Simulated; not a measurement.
Si (R-3m), the program with r2SCAN with spin-orbit coupling, rigid bands: Condition of this run: uniaxial stress along [111] of -1.8 GPa (compression positive) (the target of the relaxation). band gap 0.71 eV, N_c = 3.18e19 cm⁻³ and N_v = 1.16e19 cm⁻³ at 300 K, direction-averaged conductivity masses of 0.286 mₑ (electrons) and 0.328 mₑ (holes). Take k_BT = 0.02585 eV.

Q: What thermal injection velocity √(2k_BT/πm) limits a ballistic channel?

A: 1.01e7 cm/s for electrons and 9.39e6 cm/s for holes, a ratio of √(m_h/m_e) = 1.07, for dilute carriers and the averaged masses. Under this stress the masses along [111] and across it differ, most of all for holes, so a real channel's velocities and their ratio depend on its direction.

Q: Find the intrinsic carrier density and the intrinsic Fermi level.

A: n_i = √(N_c N_v) exp(−E_g/2k_BT) = 1.92e19 × exp(−13.73) = 2.1e13 cm⁻³. The level lies (k_BT/2) ln(N_v/N_c) = -13 meV from mid-gap (positive towards the conduction band). Each 0.1 eV added to the gap lowers n_i by a factor of 6.9.

Q: A film of it is 8 nm thick. Estimate the confinement energies in an infinite well.

A: ħ²π²/(2m t²) = 0.376 eV·nm²/(m/mₑ × t²) gives 20.5 meV for electrons and 17.9 meV for holes, so the gap would widen to about 0.75 eV. Finite barriers and nonparabolic bands lower this, and with several valleys or bands the heaviest mass along the normal sets the lowest level, not this average.

Rigid, parabolic bands with the computed gap; masses take one relaxation time for all states. Geometry: cell and atoms relaxed with PBEsol.
